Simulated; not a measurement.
## MgTe: strain along the normal

MgTe (wurtzite, P6_3mc, 32.298 Å³/atom at rest, c along z) under an equal strain ε in the (0001) plane with the normal axis free, as in a coherent film. LDA in a plane-wave DFT program (PAW, default set), 420 eV, 9×9×5 Γ-centred mesh, Fermi-Dirac smearing 0.05 eV; ions are relaxed within the symmetry of each cell.

Here s stands for strain and y for normal strain.

| strain (%) | normal strain (%) |
|---|---|
| -3.00 | ? |
| -1.20 | 1.11 |
| -0.60 | 0.56 |
| 0.00 | 0.00 |
| 0.60 | -0.55 |
| 1.20 | -1.11 |

**Question.** Using a straight line, estimate the missing y at s = -3.00 from the other rows, showing the fit.

**Answer.** Means: s 0, y 0.002. About the means, the sum of products is -3.3300 and the sum of squares of s is 3.6000; the slope is their ratio. Least squares gives y = 0.002 - 0.9250·s. Residuals (row less fit): -0.002, 0.003, -0.002, 0.003, -0.002; standard error 0.003 (degrees of freedom: 3). The slope, -0.93 ± 0.00, is the elastic response of the normal axis, −2C13/C33. At the withheld row, y = 0.002 - 0.9250 × (-3.0) = 2.777%. The calculation gives 2.74%, 0.037% below the prediction (1.0 % of the range of y in the table). The row lies outside the fitted rows, so this is an extrapolation. The fitted rows scatter only by rounding.

One order more, fitted to all 11 runs of the series, follows each within 0.01, so the miss is the next term of a smooth law. Rows are the converged runs of the series near zero and its far end; series whose fitted rows scatter by over a few per cent of the range, as at a crossing or softening among them, aren't shown in this form. Most that stay on the fit to the last digits aren't either.
